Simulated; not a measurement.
Base system: TlBr in the CsCl type structure (space group Pm-3m, No. 221; a = 4.053 Å). Axes: x, y, z lie along the cube axes.

The values are results of DFT with PBE, PAW potentials and a 420 eV plane-wave cutoff, no SOC, not measurements.

Base values:

The hole mass is 0.31 mₑ along k, 0.52 mₑ across (at X).

The change: uniaxial strain ε_zz = −2.00 %, all other strain components held at zero; the atoms relax in the strained cell.

Task: Predict the new stress and hole mass.

Result: The stress (xx, yy, zz, yz, xz, xy; compression positive) amounts to (0.24, 0.24, 0.74, 0.00, 0.00, 0.00) GPa; the hole mass changes from 0.31 mₑ along k, 0.52 mₑ across (at X) to 0.46 mₑ along x, 0.29 mₑ along y, 0.55 mₑ along z (at X).

Spin-orbit coupling, missing from the scalar runs, can matter with Tl. The levels and masses belong to the bands next to the band gap. Masses are band curvatures over ±0.01 Å⁻¹ around the edge. Along k means along the line from Γ to the band edge. Stability against distortions was not tested.
